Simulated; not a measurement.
Start of a relaxation of hexagonal La2O3 (0 0 1) on zinc-blende GaAs (1 1 1) (film strained to the substrate, faces as cut), prepared with a machine-learned potential:

```
CELL_PARAMETERS angstrom
      4.06279     0.00000    -0.10569
      2.03139     3.51848    -0.04027
     -1.99574     0.67669    25.78360
ATOMIC_POSITIONS crystal
  As 0.26663 0.20005 0.06599
  As 0.79455 0.48132 0.19658
  As 0.22817 0.78150 0.32618
  As 0.65735 0.11022 0.46012
  Ga 0.90426 0.87558 0.03277
  Ga 0.43778 0.15496 0.16404
  Ga 0.87234 0.45379 0.29249
  Ga 0.29104 0.78227 0.42280
  La 0.29567 0.61782 0.69136
  La 0.53745 0.97288 0.58075
  O  0.93128 0.29157 0.64949
  O  0.20880 0.63935 0.58068
  O  0.65848 0.94258 0.72475
  La 0.50011 0.55791 0.92539
  La 0.73396 0.92353 0.81253
  O  0.11982 0.25025 0.88151
  O  0.39002 0.59435 0.80005
  O  0.84849 0.89460 0.95785
```

Method: PBE (plane waves to 420 eV, PAW). Scalar-relativistic, without spin–orbit coupling; the runs are not spin-polarised. Its k-point mesh 7×7×1, Fermi–Dirac width 0.05 eV.

Held fixed: cell quantities a, b, gamma; free forces relaxed under 0.04 eV/Å.

Question: What does it relax into, and how much energy is released?

Answer: The energy falls by 0.477 eV, and the end has space group Cm.

```
CELL_PARAMETERS angstrom
      4.05859    -0.00039    -0.21276
      2.02730     3.51810    -0.14466
     -2.67697     0.30559    25.64047
ATOMIC_POSITIONS crystal
  As 0.31558 0.21387 0.06938
  As 0.77992 0.54741 0.20000
  As 0.24341 0.88074 0.32998
  As 0.71220 0.21408 0.46525
  Ga 0.94992 0.88072 0.03704
  Ga 0.41460 0.21428 0.16795
  Ga 0.87845 0.54759 0.29830
  Ga 0.34175 0.88093 0.42805
  La 0.25945 0.54798 0.67891
  La 0.47936 0.88130 0.56481
  O  0.89043 0.21485 0.64300
  O  0.15589 0.54806 0.57484
  O  0.63429 0.88107 0.72060
  La 0.50112 0.54741 0.92125
  La 0.72158 0.88090 0.80805
  O  0.13269 0.21465 0.88586
  O  0.38972 0.54774 0.80945
  O  0.87583 0.88094 0.96259
```
